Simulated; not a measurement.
**ZnInGaO4, carrier doping**

Start from ZnInGaO₄ (space group R3m, No. 160; a = 3.3560 Å, c = 26.1115 Å (hexagonal axes)), an ordered model in which Ga and Zn sit on separate sites; the real crystal mixes them.

Carriers are added with a uniform background, and the atoms are then relaxed at fixed cell; the Fermi–Dirac width is that of 300 K.

Method: PBE (PAW; 420 eV plane waves; no spin polarisation or spin-orbit coupling).

Candidates:
(a) holes 2.0×10^21 cm⁻³
(b) electrons 1.0×10^22 cm⁻³
(c) holes 2.0×10^22 cm⁻³
(d) holes 1.0×10^22 cm⁻³

Before the change:

| Item | Result |
|---|---|
| Gap between the host's bands | 1.11 eV |

### Question
Order them by gap between the host's bands, lowest first.

### Answer
(b) electrons 1.0×10^22 cm⁻³ (0.95 eV), (a) holes 2.0×10^21 cm⁻³ (1.31 eV), (d) holes 1.0×10^22 cm⁻³ (1.61 eV), (c) holes 2.0×10^22 cm⁻³ (1.92 eV)

Charged cell with a jellium background: band edges are those of the host's band count, energies are not comparable with the neutral cell, and many-body gap narrowing is missing. Stability against distortions was not tested.
